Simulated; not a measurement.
For Si3Ru2 (Pbcn, No. 60), PBE (plane waves, PAW) gives:

- equilibrium volume per atom: 13.95 Å³/atom
- cohesive energy: 6.06 eV/atom

Problem. What does r²SCAN+rVV10 (PAW) give for the same quantities?

Solution. 
- equilibrium volume per atom: 13.65 Å³/atom (decreases by 2.2 %)
- cohesive energy: 6.20 eV/atom (increases by 0.14 eV/atom)

Changes are worked out from the printed values.

Unless a cell is named, each level is at its own relaxed cell.

Caveats: the relaxation could not lower the start's symmetry, so the cell can be a saddle point above a distorted one (PBE, r²SCAN+rVV10). The program's density-functional and Hartree–Fock values are scalar-relativistic unless marked +SOC, with PAW data made under PBE.
